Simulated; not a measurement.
Input:

End structure of the (111) surface of diamond in its 1x1 cell, relaxed from an ideal cut (the real face may reconstruct), outermost plane spacing 0.52 Å in the ideal cut, from a spin-polarised start:

```yaml
crystal:
  lattice:
    - [2.52547, 0.00000, 0.00000]
    - [-1.26273, 2.18712, 0.00000]
    - [0.00000, 0.00000, 27.00000]
  atoms:
    - { symbol: C, position: [0.00000, 0.00000, 0.30215] }
    - { symbol: C, position: [0.33333, 0.66667, 0.31518] }
    - { symbol: C, position: [0.33333, 0.66667, 0.37633] }
    - { symbol: C, position: [0.66667, 0.33333, 0.39463] }
    - { symbol: C, position: [0.66667, 0.33333, 0.45233] }
    - { symbol: C, position: [0.00000, 0.00000, 0.47131] }
    - { symbol: C, position: [0.00000, 0.00000, 0.52869] }
    - { symbol: C, position: [0.33333, 0.66667, 0.54767] }
    - { symbol: C, position: [0.33333, 0.66667, 0.60537] }
    - { symbol: C, position: [0.66667, 0.33333, 0.62367] }
    - { symbol: C, position: [0.66667, 0.33333, 0.68482] }
    - { symbol: C, position: [0.00000, 0.00000, 0.69785] }
```

Set-up: 12 atoms, 10.8 Å thick at the start; mesh 11x11x1; 0.025 eV smearing; dipole correction on; all atoms relaxed; held to the start's symmetry, so lower structures may exist; spin-polarised from one start with parallel moments (other orders not tried), ending with about 2.0 μB a cell; orders that need a larger cell were not tried, no spin-orbit, no U.

Q: Predict the surface energy (mean of both faces) from PBE run with an electronic-structure code.

A: 5.11 J/m^2

Q: What electron affinity (the ionisation potential less the bulk band gap) does PBE give?

A: 1.86 eV

Q: Estimate the ionisation potential (bulk valence edge below the top vacuum level) that PBE returns for this input.

A: 5.98 eV
